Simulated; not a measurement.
F on the 1x1 (001) surface of TiAl3 (cut with top plane 2 Al), one in a 2x2 cell, started at the site 'top Al'

Calculation: r2SCAN, at the PBE geometry (plane waves to 500 eV, PAW).

Model: 41-atom slab, 8.4 Å thick at the start under the adsorbate (thin: gaps and levels are the slab's own), 4x4x1 mesh, Fermi-Dirac 0.1 eV, dipole correction, single point; on the structure that PBE left under its start's symmetry; no spin, no spin-orbit, no U, no dispersion correction. At the end it is bonded to Al. In PBE this state lies 0.07 eV over the lowest of the starts that converged ('bridge Al-Al (span 2.7 Å)').

```yaml
adsorption energy against ½ F2(g) at the same level: -4.38 eV
work_function_of_the_top_face: 5.02 eV
change_of_the_work_function: 0.74 eV
change_of_the_step_from_the_bottom_to_the_top_vacuum_level_against_the_clean_slab: 0.73 eV
height of the binding atom over the mean of the host atoms within 0.3 Å of the top one: 1.840 Å
nearest_host_atoms_of_the_binding_atom: Al at 1.70 Å, Al at 3.35 Å, Al at 3.35 Å
cost: roughly 6 core-minutes
```

A negative adsorption energy means that the adsorbate is more stable on the surface than in its reference.
